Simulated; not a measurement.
## VN: response to strain

Take VN in the rock salt structure (space group Fm-3m, No. 225; ferromagnetic; relaxed with 0.1 eV smearing) as the base.

```
VN
1.0
    0.00000     2.05968     2.05968
    2.05968     0.00000     2.05968
    2.05968     2.05968     0.00000
N V
1 1
Direct
  0.00000   0.00000   0.00000
  0.50000   0.50000   0.50000
```

Cartesian axes are those of the cell as printed.

Strains are applied to the cell and any free atomic positions relax; under biaxial strain the out-of-plane vector relaxes too; under stress the whole cell relaxes.

Method: r2SCAN/PAW, no spin-orbit coupling, earlier PAW set.

```json
[
 {"case": "base", "largest site moment": "0.67 μB", "space group": "Fm-3m (No. 225)", "shortest interatomic distance": "2.060 Å"},
 {"case": "biaxial strain +3.17 %, plane normal [111], relaxed out of plane", "largest site moment": "1.00 μB", "space group": "R-3m (No. 166)", "shortest interatomic distance": "2.086 Å"},
 {"case": "isotropic strain −1.28 %", "largest site moment": "0.00 μB", "space group": "Fm-3m (No. 225)", "shortest interatomic distance": "2.033 Å"},
 {"case": "uniaxial strain ε_xx = −3.69 %", "largest site moment": "0.00 μB", "space group": "I4/mmm (No. 139)", "shortest interatomic distance": "1.984 Å"},
 {"case": "uniaxial strain ε_yy = +2.55 %", "largest site moment": "0.92 μB", "space group": "I4/mmm (No. 139)", "shortest interatomic distance": "2.060 Å"},
 {"case": "uniaxial strain ε_zz = −0.15 %", "largest site moment": "0.65 μB", "space group": "I4/mmm (No. 139)", "shortest interatomic distance": "2.057 Å"},
 {"case": "tensor shear ε_xy = −1.48 %", "largest site moment": "0.71 μB", "space group": "Immm (No. 71)", "shortest interatomic distance": "2.060 Å"},
 {"case": "uniaxial stress, 8 GPa tension along z", "largest site moment": "0.88 μB", "space group": "I4/mmm (No. 139)", "shortest interatomic distance": "2.055 Å"},
 {"case": "tensor shear ε_yz = +3.35 %", "largest site moment": "0.75 μB", "space group": "Immm (No. 71)", "shortest interatomic distance": "2.060 Å"},
 {"case": "tensor shear ε_xz = −1.95 %", "largest site moment": "0.73 μB", "space group": "Immm (No. 71)", "shortest interatomic distance": "2.060 Å"}
]
```

Other magnetic orders, which the real material may have, were not ruled out. Stability under load was not tested beyond the relaxation. Seeded moments were not kept for the base, isotropic strain −1.28 % and uniaxial strain ε_xx = −3.69 %.
